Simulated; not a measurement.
Starting geometry of a relaxation of a model of amorphous Si$_{64}$, as a machine-learned potential (CHGNet) left it. It is a model cell: composition and starting density were chosen by hand, and all elements were melted together.

```
CELL_PARAMETERS angstrom
     10.93451     0.00000     0.00000
      0.00000    10.93451     0.00000
      0.00000     0.00000    10.93451
ATOMIC_POSITIONS crystal
  Si 0.65079 0.17452 0.47033
  Si 0.58993 0.62035 0.13426
  Si 0.49099 0.00545 0.24465
  Si 0.21161 0.76678 0.71926
  Si 0.91487 0.39602 0.90616
  Si 0.41298 0.41875 0.02853
  Si 0.99965 0.17087 0.19287
  Si 0.48520 0.74515 0.98090
  Si 0.92234 0.58534 0.75890
  Si 0.43997 0.83342 0.36170
  Si 0.93255 0.82522 0.47327
  Si 0.13936 0.84711 0.52737
  Si 0.95234 0.07315 0.37807
  Si 0.01390 0.53194 0.56252
  Si 0.49343 0.95745 0.03823
  Si 0.08831 0.47585 0.25146
  Si 0.69318 0.36756 0.55179
  Si 0.88109 0.62477 0.42377
  Si 0.56131 0.65946 0.79863
  Si 0.95371 0.32962 0.32934
  Si 0.36420 0.17375 0.28455
  Si 0.03448 0.75147 0.84114
  Si 0.11883 0.66420 0.02220
  Si 0.26718 0.20251 0.80573
  Si 0.08429 0.10681 0.72468
  Si 0.36990 0.35262 0.68470
  Si 0.36573 0.51302 0.53917
  Si 0.68486 0.58105 0.49835
  Si 0.20695 0.14906 0.13888
  Si 0.76162 0.77808 0.19623
  Si 0.48838 0.34232 0.21519
  Si 0.58366 0.32560 0.73293
  Si 0.12548 0.05902 0.51763
  Si 0.80787 0.88039 0.63812
  Si 0.32076 0.60373 0.97132
  Si 0.12429 0.81180 0.18170
  Si 0.27559 0.54653 0.75869
  Si 0.75041 0.50866 0.03438
  Si 0.63867 0.00935 0.60547
  Si 0.73993 0.68053 0.68655
  Si 0.33181 0.10680 0.48922
  Si 0.96675 0.28156 0.73078
  Si 0.60317 0.69848 0.33346
  Si 0.85404 0.21382 0.03249
  Si 0.08203 0.45036 0.03097
  Si 0.18779 0.55908 0.42677
  Si 0.93624 0.88792 0.26653
  Si 0.31927 0.88068 0.87747
  Si 0.90047 0.59880 0.20879
  Si 0.78838 0.04268 0.91668
  Si 0.40912 0.69996 0.64894
  Si 0.90647 0.34912 0.54060
  Si 0.77442 0.42069 0.23612
  Si 0.67613 0.25345 0.15293
  Si 0.69034 0.08507 0.28412
  Si 0.23598 0.30308 0.99208
  Si 0.22001 0.95302 0.05487
  Si 0.58352 0.46198 0.89613
  Si 0.44735 0.92237 0.55462
  Si 0.94328 0.94960 0.79710
  Si 0.23599 0.75814 0.35729
  Si 0.42692 0.06394 0.85963
  Si 0.62133 0.11764 0.78863
  Si 0.69501 0.87630 0.01535
```

Level of theory: PBE, scalar-relativistic without spin-orbit coupling (plane waves to 420 eV, PAW). Sampling: one k-point at (1/4, 1/4, 1/4); Fermi-Dirac width 0.05 eV; no spin polarisation. The cell may change its shape at fixed volume.

Neighbours within Si-Si 2.72 Å count as bonded.

Task: What does the relaxation do?

Result: The energy falls by 116 meV/atom in 30 steps, and the largest force component goes from 0.92 to 0.015 eV/Å. The calculation finished and met its thresholds. Stress components of up to 0.8 GPa stay. Mean coordination at one set of cut-offs (metal atoms count anions alone where O, N, F or Cl are present): Si 4.00 to 4.06. A later run seeded with moments lost them.

Task: Which 12 atoms move most, and how (Å, apart from the cell's own change and a common shift)?

Result: 
| atom | dx | dy | dz |
|---|---|---|---|
| Si55 | 0.93 | 0.59 | 0.46 |
| Si15 | 0.51 | 0.95 | 0.34 |
| Si53 | -0.89 | 0.38 | 0.56 |
| Si14 | 0.63 | -0.24 | 0.70 |
| Si20 | -0.95 | 0.15 | 0.14 |
| Si3 | -0.85 | -0.24 | -0.27 |
| Si26 | 0.23 | -0.66 | -0.43 |
| Si38 | -0.30 | 0.48 | 0.56 |
| Si16 | -0.36 | -0.66 | -0.04 |
| Si2 | -0.65 | 0.06 | -0.11 |
| Si42 | 0.46 | 0.29 | -0.31 |
| Si54 | 0.11 | -0.59 | -0.18 |
